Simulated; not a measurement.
**HgO (model structure, started from the beta GaS type, P6₃/mmc, No. 194, 8 atoms in the cell)**

All values below come from PBEsol (PAW).

Run with plane-wave cutoff 500 eV, 12×12×4 k mesh (along the axes of the cell as run), Fermi–Dirac smearing 0.05 eV, scalar-relativistic PAW data made under PBE.

Cell (relaxed at this level):

```yaml
crystal:
  lattice:
    - [3.77236, 0.00000, 0.00000]
    - [-1.88618, 3.26696, 0.00000]
    - [0.00000, 0.00000, 11.40647]
  atoms:
    - { symbol: Hg, position: [0.33333, 0.66667, 0.11913] }
    - { symbol: Hg, position: [0.66667, 0.33333, 0.61913] }
    - { symbol: Hg, position: [0.66667, 0.33333, 0.88087] }
    - { symbol: Hg, position: [0.33333, 0.66667, 0.38087] }
    - { symbol: O, position: [0.33333, 0.66667, 0.60312] }
    - { symbol: O, position: [0.66667, 0.33333, 0.10312] }
    - { symbol: O, position: [0.66667, 0.33333, 0.39688] }
    - { symbol: O, position: [0.33333, 0.66667, 0.89688] }
```

```json
{
  "band_gap": "zero (no gap)"
}
```

Note: the relaxation could raise the start's symmetry but not lower it, so the cell can be a saddle point; the relaxed cell has lost the well-separated double layers of the GaS type and consists of nearly flat Hg–O sheets, stacked along c with alternating shorter and longer spacings.

Spin–orbit coupling is not included; it can shift volumes and moduli of such heavy elements.

Static lattice: no zero-point or thermal effects.

A model structure was made by putting elements into a prototype or built by hand; it is no filed structure, need not be a known phase, and can be a saddle point held by its symmetry.
